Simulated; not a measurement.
**TaAs: uniaxial strain ε_xx = +0.51 %**

The parent structure is TaAs (space group I4_1md, No. 109; a = 3.4291 Å, c = 11.5828 Å; relaxed with 0.1 eV smearing). Axes: x, y, z lie along a, b, c of the conventional cell.

Modification: the cell is stretched by 0.51 % along x with no lateral relaxation, atoms relaxed at fixed cell.

Calculations: Kohn–Sham DFT with the PBEsol functional, run with PAW and 420 eV plane waves, scalar-relativistic without spin-orbit coupling, earlier PAW set. Settings: 24×24×24 k-points, 0.1 eV Fermi–Dirac smearing.

```json
[
 {"quantity": "volume per atom", "base": "17.02 Å³", "changed": "17.11 Å³", "shift": "+0.09 Å³"},
 {"quantity": "space group", "base": "I4_1md (No. 109)", "changed": "Imm2 (No. 44)", "shift": "–"},
 {"quantity": "shortest interatomic distance", "base": "259.4 pm", "changed": "259.6 pm", "shift": "+0.26 pm"},
 {"quantity": "energy relative to the base (free energy F)", "base": "0 meV/atom", "changed": "+0.4 meV/atom", "shift": "+0.4 meV/atom"},
 {"quantity": "band gap", "base": "zero", "changed": "zero", "shift": "–"},
 {"quantity": "stress (xx, yy, zz, yz, xz, xy; compression positive)", "base": "–", "changed": "(-1.6, -0.8, -0.6, 0.0, 0.0, 0.0) GPa", "shift": "–"}
]
```

Cost of the whole job for the changed cell (relaxation, final SCF and bands): about 25 core-minutes (a rough figure).

Spin-orbit coupling, missing from the scalar runs, can matter with Ta. Stability against distortions was not tested. All final runs are without spin polarisation. The zero gap is expected: TaAs is a Weyl semimetal, though its Weyl points appear only with spin-orbit coupling.
